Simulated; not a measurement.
O vacancy + Sc on the Hf site + Sc on the Hf site (V_O+Sc_Hf+Sc_Hf) in monoclinic HfO2 (the name describes the start): one set of geometries, relaxed with PBE, evaluated (PAW, plane waves to 420 eV, 500 eV under r2SCAN) with PBE, r2SCAN.

Details: 96-site cell; 2×2×2 shifted k-points; start: the O(1,3-fold) site; Hf 2.05 Å away; Hf 2.07 Å away; charged states image-corrected; no spin–orbit coupling; finite-size errors of tenths of an eV; relaxed from one start, so a lower configuration may exist; flagged in the runs: a host whose relaxation on this sampling wasn't shown to rest, a strain field that reaches the edge of the cell, and under r2SCAN a doubtful potential alignment, which bears on the charge-transition level.

| quantity | PBE | r2SCAN |
|---|---|---|
| host gap (eV) | 4.04 | (withheld) |
| ε(0/−1) above the VBM (eV) | 3.33 | (withheld) |
| neutral formation energy against hcp Hf, O2 molecule in a box, hcp Sc (eV) | 4.32 | (withheld) |
| largest moment on one atom at charge −1 (μB) | 0.09 | (withheld) |

Problem. Given the lower rungs, what does r2SCAN give?

Solution. 
- host gap (eV), r2SCAN: 4.54
- ε(0/−1) above the VBM (eV), r2SCAN: 3.59
- neutral formation energy against hcp Hf, O2 molecule in a box, hcp Sc (eV), r2SCAN: 4.99
- largest moment on one atom at charge −1 (μB), r2SCAN: 0.09

The program is a quantum-chemistry and plane-wave code.
